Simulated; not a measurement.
Surface energy of the (210) surface of rock-salt PbS in its 1x1 cell (cut with top plane Pb + S, bottom plane Pb + S), outermost plane spacing 1.34 Å in the ideal cut, worked from total energies, which count from the potentials' own zero.

The numbers are results of PBE (plane waves to 420 eV, PAW), not measurements.

Model: 18-atom slab, Pb9S9, 10.7 Å thick at the start, 5x4x1 mesh, Fermi-Dirac 0.025 eV, dipole correction, all atoms relaxed; held to the part of the start's symmetry that mesh and held atoms allow; no spin, no spin-orbit, no U.

```csv
quantity,value
"slab, Pb9S9",-115284.9226 eV
"bulk cell, PbS, on the slab's in-plane mesh",-12809.5748 eV
area of one face,40.363 Å²
```

Task: What surface energy follows, as the mean over the slab's two faces?

Result: the slab holds N = 9 bulk cells, so E(slab) − N·E(bulk) = 1.250 eV. Divided by 2A = 80.73 Å² this is 15.5 meV/Å², and with 1 eV/Å² = 16.02 J/m², γ = 0.25 J/m².
